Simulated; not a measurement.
Levels about the gap of amorphous Si30C12N24 (66 atoms in a cell of 777 Å³, 2.83 g/cm³; zone centre alone, so wide bands show as single levels with stretches between that a denser mesh fills), at the geometry that PBE relaxed, where it gives 0.0 GPa on a denser mesh. The participation number counts the atoms over which a state spreads; weights are charges in smoothed Voronoi cells. The levels come from a single point, so bond lengths are those of that geometry. Method of the levels: r2SCAN, scalar-relativistic without spin-orbit coupling. Sampling: the zone centre alone; Fermi-Dirac width 0.01 eV; collinear spin, started from moments on atoms (the moments died out). The spacing between the highest filled and the lowest empty level is far above the smearing width, but it is a value of this cell at the zone centre alone.

A CHGNet melt-quench gave the starting glass, which DFT then relaxed. N atoms were pushed apart under 1.9 Å during the dynamics, to hinder bonds among them. The hot cell started wider than the set density and was brought back towards it in steps. It is the lowest in DFT energy of 2 quenches. It is a model cell: composition and starting density were chosen by hand, and all elements were melted together. No dispersion term was used. Its density started from a set value of 2.83 and ended at 2.83 g/cm³. The quench (nominally 120 K/ps over its main leg) was far faster than any real one, so the model tends to hold more defects than a real film. One small periodic cell is one sample of the glass; other quenches scatter about these values. The volume was held where the preparation left it, at a PBE pressure of 0.0 GPa. Stress components on the final sampling reach 2.4 GPa. On a 2×2×2 Γ-centred mesh force components of up to 0.45 eV/Å stay, since the relaxation ran on the zone centre alone.

```json
[
 {"E - E(highest filled), eV": "-0.81", "filling": "filled", "spin": "up", "participation number": "24.6", "largest on": "C, 4 neighbours", "weight Si": "0.41", "weight C": "0.39", "weight N": "0.21"},
 {"E - E(highest filled), eV": "-0.74", "filling": "filled", "spin": "dn", "participation number": "20.9", "largest on": "Si, 4 neighbours", "weight Si": "0.38", "weight C": "0.42", "weight N": "0.20"},
 {"E - E(highest filled), eV": "-0.74", "filling": "filled", "spin": "up", "participation number": "20.9", "largest on": "Si, 4 neighbours", "weight Si": "0.38", "weight C": "0.42", "weight N": "0.20"},
 {"E - E(highest filled), eV": "-0.54", "filling": "filled", "spin": "up", "participation number": "11.5", "largest on": "Si, 3 neighbours", "weight Si": "0.66", "weight C": "0.10", "weight N": "0.24"},
 {"E - E(highest filled), eV": "-0.54", "filling": "filled", "spin": "dn", "participation number": "11.5", "largest on": "Si, 3 neighbours", "weight Si": "0.66", "weight C": "0.10", "weight N": "0.24"},
 {"E - E(highest filled), eV": "0.00", "filling": "filled", "spin": "up", "participation number": "10.6", "largest on": "C, 3 neighbours", "weight Si": "0.24", "weight C": "0.52", "weight N": "0.24"},
 {"E - E(highest filled), eV": "0.00", "filling": "filled", "spin": "dn", "participation number": "10.6", "largest on": "C, 3 neighbours", "weight Si": "0.24", "weight C": "0.52", "weight N": "0.24"},
 {"E - E(highest filled), eV": "0.49", "filling": "empty", "spin": "up", "participation number": "15.7", "largest on": "C, 3 neighbours", "weight Si": "0.32", "weight C": "0.52", "weight N": "0.16"},
 {"E - E(highest filled), eV": "0.49", "filling": "empty", "spin": "dn", "participation number": "15.7", "largest on": "C, 3 neighbours", "weight Si": "0.32", "weight C": "0.52", "weight N": "0.16"},
 {"E - E(highest filled), eV": "0.98", "filling": "empty", "spin": "up", "participation number": "19.7", "largest on": "Si, 3 neighbours", "weight Si": "0.58", "weight C": "0.23", "weight N": "0.19"},
 {"E - E(highest filled), eV": "0.98", "filling": "empty", "spin": "dn", "participation number": "19.7", "largest on": "Si, 3 neighbours", "weight Si": "0.58", "weight C": "0.23", "weight N": "0.19"},
 {"E - E(highest filled), eV": "1.09", "filling": "empty", "spin": "dn", "participation number": "13.3", "largest on": "Si, 3 neighbours", "weight Si": "0.64", "weight C": "0.13", "weight N": "0.23"},
 {"E - E(highest filled), eV": "1.09", "filling": "empty", "spin": "up", "participation number": "13.3", "largest on": "Si, 3 neighbours", "weight Si": "0.64", "weight C": "0.13", "weight N": "0.23"},
 {"E - E(highest filled), eV": "1.53", "filling": "empty", "spin": "up", "participation number": "7.8", "largest on": "Si, 3 neighbours", "weight Si": "0.63", "weight C": "0.12", "weight N": "0.25"}
]
```

Most localised among these is the empty level at +1.53 eV, on a Si atom, which has 3 neighbours (N 1.65 Å, N 1.80 Å, C 1.99 Å).
